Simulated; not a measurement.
## Short convergence ladders for BaF2 (Fm-3m, 3 atoms in the cell)

```yaml
crystal:
  lattice:
    - [0.00000, 3.09070, 3.09070]
    - [3.09070, 0.00000, 3.09070]
    - [3.09070, 3.09070, 0.00000]
  atoms:
    - { symbol: Ba, position: [0.00000, 0.00000, 0.00000] }
    - { symbol: F, position: [0.25000, 0.25000, 0.25000] }
    - { symbol: F, position: [0.75000, 0.75000, 0.75000] }
```

Base method: PBE (plane waves, PAW).

Base settings: basis.ecutwfc = 420 eV; kpoints.mp_grid.grid = 7 7 7; hamiltonian.xc = pbe; hamiltonian.pseudopotentials = {kind: paw} (the program's default PAW files); scf.occupations.method = fermi_dirac; scf.occupations.width = 0.01 eV.

The count of work is k-points × plane waves × bands × iterations; it is no time. 

**The force threshold of a relaxation**

On BaF₂ (I4mm, 3 atoms in the cell): one atom moved by 0.15 angstrom.

In this ladder: relax = atoms.

The mesh stays at the base's, so the ladder's end is converged at best in this setting alone.

Only quantities that move along the ladder and can be compared are tabulated.

```tsv
relax.f_tol	free energy less the last step's (meV/atom)	largest force left (eV/Å)	relaxation steps
0.2 eV/Å	0.70	0.1212	2
0.1 eV/Å	0.00	0.0019	3
0.05 eV/Å	0.00	0.0019	3
0.03 eV/Å	0.00	0.0019	4
0.02 eV/Å	0.00	0.0019	4
0.01 eV/Å	0.00	0.0019	4
0.005 eV/Å	0.00	0.0020	4
0.002 eV/Å	0.00	0.0020	4
0.001 eV/Å	0.00	0.0000	5
```

Coarsest relax.f_tol that holds the free energy within 0.5 meV/atom of the last step, with all finer ones: 0.1 eV/Å; the step before is off by 0.70 meV/atom.

Coarsest relax.f_tol that holds the largest force left within 0.02 eV/Å of the last step, with all finer ones: 0.1 eV/Å; the step before is off by 0.12 eV/Å.

**The size of a vacancy's supercell**

On BaF2 (Fm-3m, 6 atoms in the cell), and larger cells.

Steps: 2 x 1 x 1 supercell, one F atom taken out, nothing relaxed; 2 x 2 x 1 supercell, one F atom taken out, nothing relaxed; and so on, with the mesh thinned in proportion. The cells are neutral and no starting moments were set, though the vacancy leaves an unpaired electron: a spin-polarised state may lie lower, so the ladder shows the change with size for this setting alone.

Only quantities that move along the ladder and can be compared are tabulated.

| atoms | energy of the cell with the vacancy less the whole one (holds the removed atom on the program's zero: only its change counts) (eV) | count of work / last |
|---|---|---|
| 6 | 812.140 | 0.060 |
| 12 | 812.170 | 0.15 |
| 24 | 812.265 | 0.11 |
| 36 | 812.273 | 0.54 |
| 54 | 812.297 | 1.0 |

Smallest size that holds the energy of the cell with the vacancy less the whole one (holds the removed atom on the program's zero: only its change counts) within 0.1 eV of the last step, with all finer ones: 24, at 0.11 of the last step's count of work; the step before is off by 0.13 eV.

On the base run: the starting cell has typed, rounded lattice constants, without a prior relaxation at this level. Its lattice was rescaled by up to half a per cent.

Keys are those of the program.
